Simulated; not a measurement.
Start from CdSe in the zinc blende structure (space group F-43m, No. 216; a = 6.1964 Å). Axes: x, y, z lie along the cube axes.

One thing is altered: a pure shear with ε_xy = ε_yx = 0.0171; the atoms relax in the strained cell.

Calculations: PBE, no SOC.

**Question.** Give the band edges at the high-symmetry points of the new zone, measured from its valence-band maximum.

**Answer.** 
| point | valence edge (eV) | conduction edge (eV) |
|---|---|---|
| Γ | 0.00 | 0.42 |
| X | -1.60 | 3.06 |
| F₂ | -1.53 | 3.43 |
| Σ₀ | -1.53 | 3.43 |
| Y₀ | -1.33 | 3.85 |
| U₀ | -1.33 | 3.85 |
| R | -0.74 | 2.15 |
| W | -2.05 | 4.71 |
| S | -0.65 | 2.35 |
| T | -1.74 | 3.17 |

The gap is 0.42 eV, direct at Γ.

Stability against distortions was not tested. Labels are those of the standard path for the cell's own space group.
